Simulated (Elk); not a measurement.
Short convergence ladders for SnTe (I4mm, 2 atoms in the cell)

```xyz
2
Lattice="0.0000 3.1442 3.1442 3.1442 0.0000 3.1442 3.1442 3.1442 0.0000" Properties=species:S:1:pos:R:3 pbc="T T T"
Sn     0.0000     0.0000     0.0500
Te     3.1442     3.1442     3.1442
```

Base method: PBEsol, all-electron FP-LAPW, Elk's shipped species files, APW+lo basis with extra local orbitals (Elk).

Base settings: xctype = 22; rgkmax = 8; stype = 3; swidth = 0.000367493 Ha; ngridk = 3 3 3; gmaxvr = 14 1/bohr; nxlo = 2; lorbcnd = true; lmaxi = 3.

**The density cutoff**

The second cell is the first with its lattice scaled by 0.98.

The mesh stays at the base's, so the ladder's end is converged at best in this setting alone.

Only quantities that move along the ladder and can be compared are tabulated.

| gmaxvr | free energy less the last step's (meV/atom) | energy of the compressed cell less the first (meV/atom) |
|---|---|---|
| 6.2 1/bohr | -2.48 | 23.04 |
| 6.9 1/bohr | -0.87 | 22.58 |
| 7.5 1/bohr | -0.16 | 22.86 |
| 8.7 1/bohr | -0.21 | 22.87 |
| 9.7 1/bohr | -0.27 | 22.87 |
| 10.7 1/bohr | -0.17 | 22.87 |
| 12.3 1/bohr | -0.08 | 22.88 |
| 14 1/bohr | 0.00 | 22.88 |

Coarsest gmaxvr that holds the free energy within 2 meV/atom of the last step, with all finer ones: 6.9 1/bohr; the step before is off by 2.5 meV/atom.

Coarsest gmaxvr that holds the energy of the compressed cell less the first within 0.2 meV/atom of the last step, with all finer ones: 7.5 1/bohr; the step before is off by 0.30 meV/atom.

The energy difference between the two cells stays within 1 meV/atom of the last step's from 6.2 1/bohr on, the total only from 6.9 1/bohr on: much of the error is common to both cells and cancels.

Elk raises any gmaxvr below twice the largest |G+k| of the APW functions to that value, so lower inputs don't give a coarser run.

**The setting lmaxapw**

The mesh stays at the base's, so the ladder's end is converged at best in this setting alone.

Only quantities that move along the ladder and can be compared are tabulated.

| lmaxapw | free energy less the last step's (meV/atom) |
|---|---|
| 6 | -3.17 |
| 7 | -1.53 |
| 9 | -0.24 |
| 10 | -0.06 |
| 12 | 0.00 |
| 14 | 0.00 |

Coarsest lmaxapw that holds the free energy within 1 meV/atom of the last step, with all finer ones: 9; the step before is off by 1.5 meV/atom.

**The setting lmaxo**

The mesh stays at the base's, so the ladder's end is converged at best in this setting alone.

Only quantities that move along the ladder and can be compared are tabulated.

```tsv
lmaxo	free energy less the last step's (meV/atom)	gap on the mesh (eV)
3	17.58	1.563
4	2.12	1.548
5	0.16	1.548
7	0.02	1.548
8	0.00	1.548
```

The 3 3 3 mesh misses the L point, near which SnTe has its band edges, so the gap on the mesh is far too wide to stand for the crystal's gap. Only its change along the ladder is of use.

Coarsest lmaxo that holds the gap on the mesh within 0.01 eV of the last step, with all finer ones: 4; the step before is off by 0.015 eV.

Coarsest lmaxo that holds the free energy within 5 meV/atom of the last step, with all finer ones: 4; the step before is off by 18 meV/atom.

On the base run: the starting cell has typed, rounded lattice constants, without a prior relaxation at this level. Its lattice was rescaled by up to half a per cent. One atom was moved a little off its site on purpose. Spin-orbit coupling is off. Values depend on the basis (sphere radii, cutoffs, local orbitals), which need not be converged.

Left out of this page: some runs of the series outside the window shown, repeating another row's setting, or not comparable.
